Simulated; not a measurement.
The parent structure is SnTe in the rock salt structure (space group Fm-3m, No. 225; a = 6.4093 Å). Axes: x, y, z lie along the cube axes.

The values are results of an electronic-structure code, PBE, PAW, cutoff 420 eV, no SOC, not measurements.

It is then changed as follows: uniaxial strain ε_zz = +2.00 %, all other strain components held at zero; the atoms relax in the strained cell.

**Question.** How does this affect the stress?

**Answer.** The stress (xx, yy, zz, yz, xz, xy; compression positive) amounts to (-0.07, -0.07, -2.02, 0.00, 0.00, 0.00) GPa.

**Question.** Predict the new energy relative to the base.

**Answer.** The energy increases by 4.3 meV/atom.

Stability against distortions was not tested.
